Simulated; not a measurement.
# ZnCu2SnS4, point defects

The parent structure is a 16-atom supercell of ZnCu2SnS4 (space group I-4, No. 82; a = 5.4685 Å, c = 10.9351 Å) at its relaxed geometry.

One neutral defect a cell, atoms relaxed at fixed cell.

Level of theory: PBE, no spin-orbit coupling, earlier PAW set.

| case | pressure | largest displacement of a host atom from its site in the perfect cell | energy gained by relaxation |
|---|---|---|---|
| perfect supercell | 0.0 GPa | – | – |
| Cu on a Zn site (antisite), symmetric start | -1.1 GPa | 0.06 Å | 0.06 eV |
| Te on a S site, symmetric start | 3.5 GPa | 0.30 Å | 0.94 eV |
| Li interstitial (started 2.37 Å from the nearest host atom) | [?] | [?] | – |
| Pb on a S site, symmetric start | 2.0 GPa | 0.98 Å | 2.32 eV |
| Cu on a S site (antisite), symmetric start | 0.1 GPa | 0.49 Å | 0.56 eV |

Question: Complete the table.

Answer: 
- Li interstitial (started 2.37 Å from the nearest host atom), pressure: 2.7 GPa
- Li interstitial (started 2.37 Å from the nearest host atom), largest displacement of a host atom from its site in the perfect cell: 0.23 Å

The cell is small, so the values are those of an ordered compound at a high defect concentration; dilute-limit values will differ. A case with no gap was solved on a k-mesh chosen for an insulator, which is coarse for it. A symmetric start means that the atoms were not shaken first. Cu on a Zn site kept a twofold axis and may sit on a saddle; the S site has no symmetry to keep, so those cells relaxed freely. The Li interstitial started slightly shaken. All final runs are without spin polarisation.
